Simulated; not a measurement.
```xyz
15
Lattice="2.8547 0.0000 0.0000 -1.4274 2.4723 0.0000 0.0000 0.0000 35.2000" Properties=species:S:1:pos:R:3 pbc="T T T"
Al     0.0000     0.0000     0.0024
Al     0.0000     3.2964     2.3573
Al     0.0000     1.6482     4.6827
Al     0.0000     0.0000     7.0376
Al     0.0000     1.6482     9.3867
Al     0.0000     3.2964    11.7357
Al     0.0000     1.6482    14.0907
Al     0.0000     0.0000    16.4160
Al     0.0000     3.2964    18.7709
Al     0.0000     0.0000    21.1200
Al     0.0000     1.6482    23.4690
Al     0.0000     0.0000    25.8240
Al     0.0000     3.2964    28.1493
Al     0.0000     1.6482    30.5043
Al     0.0000     3.2964    32.8533
```

Computed with PBE (plane waves to 420 eV, PAW). Spin–orbit coupling is left out. Its k-point mesh 27×27×3, Fermi–Dirac width 0.1 eV.

Problem. Which polytype is this, and how does it compare with the cubic form?

Solution. Al 15R (hcchc), stacking ACBABCBACABACBC, hexagonality 40 %, space group R-3m (a stacking that need not occur in nature); +10 meV/atom against 3C, layer spacing over a = 0.8220 (ideal 0.8165).
